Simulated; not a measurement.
# How far PBE and PBEsol part for HfN, uniaxial strain ε_xx = −0.96 %

Base system: HfN in the rock salt structure (space group Fm-3m, No. 225; a = 4.548 Å; relaxed with 0.1 eV smearing). Axes: x, y, z lie along the cube axes.

(Cell as relaxed with PBE.)

Levels (PAW): PBE (420 eV, no spin-orbit coupling); PBEsol (420 eV, no spin-orbit coupling).

Each level relaxes its own structure.

```tsv
base	PBE	PBEsol
volume per atom	11.76 Å³	11.40 Å³
lattice parameter a	4.548 Å	4.502 Å
band gap	zero	zero
```

Now apply this change: the cell is compressed by 0.96 % along x with no lateral relaxation; the atoms relax in the strained cell.

```tsv
quantity	PBE	PBEsol
stress (xx, yy, zz, yz, xz, xy; compression positive)	(5.8, 1.1, 1.1, 0.0, 0.0, 0.0) GPa	?
shortest interatomic distance	2.252 Å	?
```

**Question.** Predict the PBEsol column.

**Answer.** 
- stress (xx, yy, zz, yz, xz, xy; compression positive), PBEsol: (6.4, 1.1, 1.1, 0.0, 0.0, 0.0) GPa
- shortest interatomic distance, PBEsol: 2.229 Å

PBE's shortest interatomic distance lies 0.023 Å above PBEsol's (1.0 %). Neither level is exact; PBEsol is the comparison here, not a measurement.

No phonon test of stability was made. The final runs are not spin-polarised. An odd electron count without spin: HfN.
